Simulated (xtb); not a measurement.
xtb 6.7.1, GFN1-xTB: W(O)(NtBu)(F)(SH) (CC(C)(C)[N]=[W](=[O])([F])[SH]), 19 atoms. The geometry is a generated start, not checked to be a minimum at this level.

```json
{
 "run_flags": "--grad",
 "method": "GFN1-xTB",
 "--acc": "1 (default)",
 "--etemp (K)": "300 (default)",
 "basis_functions": "68",
 "valence_electrons": "56"
}
```

```xyz
19

W     -0.2689     2.0473    -0.7946
O      1.3900     2.1432    -1.0491
N     -0.7864     0.4631    -0.1551
C     -0.1073    -0.6580     0.4008
C      0.7579    -1.2733    -0.7184
C      0.8037    -0.0736     1.5066
C     -1.0609    -1.7077     0.9917
H      1.4470    -2.0128    -0.3204
H      0.1158    -1.7447    -1.4586
H      1.3166    -0.4579    -1.2018
H      1.4476    -0.8365     1.9367
H      1.4207     0.7236     1.0580
H      0.1845     0.3558     2.2945
H     -0.5008    -2.4912     1.4938
H     -1.7297    -1.2347     1.7078
H     -1.6622    -2.1477     0.1992
F     -0.9244     3.4155     0.3360
S     -1.2561     2.1813    -2.9653
H     -0.5873     3.3083    -3.2616
```

Charge 0 and multiplicity 1 are set for this test and not shown to be the ground state.

One run each on 1 thread. Values of broydamp tried: 0.02, 0.05, 0.1, 0.2, 0.4 (default), 0.6, 0.8, 1.

Q: Which value of broydamp needs the fewest SCC iterations, and what happens away from it?

A: Fewest SCC iterations, within one of each other: 0.2 with 12, 0.4 (default) with 12, 0.6 with 12, 0.8 with 13. The count rises to 20 at 0.02. All converge to one solution.

```tsv
broydamp	SCC iterations	end
0.02	20	same solution
0.05	18	same solution
0.1	15	same solution
0.2	12	same solution
0.4 (default)	12	same solution
0.6	12	same solution
0.8	13	same solution
1	14	same solution
```
